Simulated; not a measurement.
## H on the 1x1 (100) surface of monoclinic HfO2 (cut with top plane 2 O), one in a 1x1 cell, started at the site 'top O'

Host crystal: monoclinic HfO2, with a band gap (PBE, scalar-relativistic without spin-orbit coupling).

The numbers are results of HSE06, at the PBE geometry (plane waves to 420 eV, PAW), not measurements.

Set-up: 25 atoms, 9.3 Å thick at the start under the adsorbate (thin: gaps and levels are the slab's own); mesh 3x3x1; 0.01 eV smearing; dipole correction on; single point; no symmetry held, on the structure that PBE left; spin-polarised, ending with about 0.6 μB a cell, a fractional moment that hangs on the coarse mesh, as the number of filled bands differs between k-points (the adsorption energy was not converged with the mesh either); orders that need a larger cell were not tried, no spin-orbit, no U, no dispersion correction. The program's check for a lower electronic state was not made. It is one chosen start, not shown to be the lowest state of the adsorbate.

| Item | Value |
|---|---|
| adsorption energy against ½ H2(g) at the same level | 1.21 eV |
| change of the step from the bottom to the top vacuum level, against the clean slab | -1.46 eV |
| height of the binding atom over the mean of the host atoms within 0.3 Å of the top one | 0.910 Å |
| nearest host atoms of the binding atom | O at 0.97 Å, O at 2.57 Å, Hf at 2.72 Å |

A negative adsorption energy means that the adsorbate is more stable on the surface than in its reference.
